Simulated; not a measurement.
BaBrF, response to strain

Consider BaBrF in the PbFCl type structure (space group P4/nmm, No. 129; a = 4.409 Å, c = 7.289 Å; a model cell). Axes: x, y, z lie along a, b, c of the conventional cell.

Strains are applied to the cell and any free atomic positions relax; under biaxial strain the out-of-plane vector relaxes too; under stress the whole cell relaxes.

Calculations: Kohn–Sham DFT with the PBEsol-D3(BJ) functional, run with PAW and 420 eV plane waves, no SOC.

Notes on the quantities. pressure: mean of the normal stresses, compression positive.

```tsv
case	band gap	shortest interatomic distance	pressure
base	4.59 eV	2.619 Å	0.00 GPa
biaxial strain −0.27 %, plane normal [001], relaxed out of plane	4.57 eV	2.617 Å	0.11 GPa
isotropic strain −2.11 %	4.43 eV	2.576 Å	3.61 GPa
uniaxial strain ε_xx = +2.74 %	4.65 eV	2.613 Å	-1.22 GPa
uniaxial strain ε_xx = +3.67 %	4.66 eV	2.611 Å	-1.58 GPa
tensor shear ε_xz = +2.84 %	4.48 eV	2.592 Å	0.10 GPa
uniaxial stress, 5 GPa compression along x	4.10 eV	2.545 Å	–
```

Stability under load was not tested beyond the relaxation.
